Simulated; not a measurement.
Start of a relaxation of (Ti,Zr)O2 alloy cell TiZr7O16 (anatase start), prepared with a machine-learned potential:

```xyz
24
Lattice="2.0177 -2.0177 -5.3319 -8.0722 -0.0001 -0.0004 0.0001 8.0722 -0.0004" Properties=species:S:1:pos:R:3 pbc="T T T"
Zr    -4.0171     0.0189    -0.0002
Zr    -0.0205    -0.0004    -0.0871
Zr    -4.0365     4.0155     0.0866
Zr     0.0018     4.0379    -0.0002
Ti    -2.0376    -0.0193    -2.6662
Zr    -6.0410    -0.0129    -2.7032
Zr    -2.0311     4.0496    -2.6296
Zr    -6.0410     4.0494    -2.6666
O     -2.0332    -0.0028    -0.6238
O     -6.0377    -0.0009    -0.5670
O     -2.0302     4.0389    -0.4705
O     -6.0402     4.0396    -0.4914
O     -2.0155     6.1258    -3.1123
O     -6.0632     6.0536    -3.2133
O     -2.0211     1.9533    -3.0940
O     -6.0520     2.0191    -3.1815
O      0.0009     4.0386    -2.1513
O     -4.0368     4.0272    -2.1200
O     -0.0651    -0.0028    -2.2384
O     -3.9647     0.0027    -2.2206
O     -2.0211    -0.0148    -4.7086
O     -6.0516    -0.0120    -4.8624
O     -2.0191     4.0528    -4.7658
O     -6.0508     4.0502    -4.8418
```

These are PBE (plane waves to 420 eV, PAW) values and carry that method's errors. No spin–orbit coupling; the runs are not spin-polarised. Its k-point mesh 5×3×3, Fermi–Dirac width 0.01 eV.

Held fixed: nothing of the cell; free forces relaxed under 0.03 eV/Å.

**Question.** What does it relax into, and how much energy is released?

**Answer.** The energy falls by 0.079 eV, and the end has space group C2, which the start had and the run cannot lower.

```xyz
24
Lattice="1.9998 -1.9998 -5.3231 -8.0055 -0.0011 -0.0019 0.0011 8.0055 -0.0019" Properties=species:S:1:pos:R:3 pbc="T T T"
Zr    -3.9862     0.0160    -0.0010
Zr    -0.0196    -0.0029    -0.0735
Zr    -4.0051     3.9826     0.0715
Zr     0.0041     4.0063    -0.0010
Ti    -2.0186    -0.0162    -2.6625
Zr    -5.9950    -0.0107    -2.6935
Zr    -2.0120     4.0129    -2.6334
Zr    -5.9923     4.0144    -2.6644
O     -2.0144    -0.0045    -0.6115
O     -5.9903    -0.0031    -0.5685
O     -2.0117     4.0044    -0.4807
O     -5.9923     4.0051    -0.4989
O     -2.0012     6.0729    -3.1200
O     -6.0061     6.0032    -3.2127
O     -2.0088     1.9394    -3.0988
O     -5.9949     2.0035    -3.1817
O      0.0023     4.0129    -2.1453
O     -4.0035     4.0006    -2.1161
O     -0.0630    -0.0064    -2.2262
O     -3.9350     0.0000    -2.2069
O     -2.0069    -0.0120    -4.7135
O     -6.0034    -0.0105    -4.8462
O     -2.0043     4.0175    -4.7584
O     -6.0016     4.0145    -4.8299
```
